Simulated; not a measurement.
**MoSi2: pressure 5 GPa**

Base system: MoSi₂ (space group I4/mmm, No. 139; a = 3.202 Å, c = 7.819 Å).

Perturbation: cell and atoms relaxed at a pressure of 5 GPa.

Calculations: r2SCAN (PAW, spin-orbit coupling left out). Settings: 14×14×14 k-points, 0.05 eV Fermi–Dirac smearing.

```csv
quantity,base,changed,shift
volume per atom,13.36 Å³,13.07 Å³,-0.29 Å³
density,6.30 g/cm³,6.44 g/cm³,+0.14 g/cm³
lattice parameter a,3.202 Å,3.177 Å,-0.025 Å
c/a ratio,2.442,2.446,+0.004
enthalpy H = E + PV relative to the base's energy,–,+0.41 eV/atom,–
band gap,zero,zero,–
```

Final structure:

```xyz
3
Lattice="-1.5883 1.5883 3.8854 1.5883 -1.5883 3.8854 1.5883 1.5883 -3.8854" Properties=species:S:1:pos:R:3 pbc="T T T"
Mo     0.0000     0.0000     0.0000
Si     0.0000     0.0000     2.6031
Si     0.0000     0.0000     5.1676
```

Load acts through the strain it causes; cell and atoms are relaxed under it. No phonon test of stability was made. No other phases were tried under pressure. All final runs are without spin polarisation.
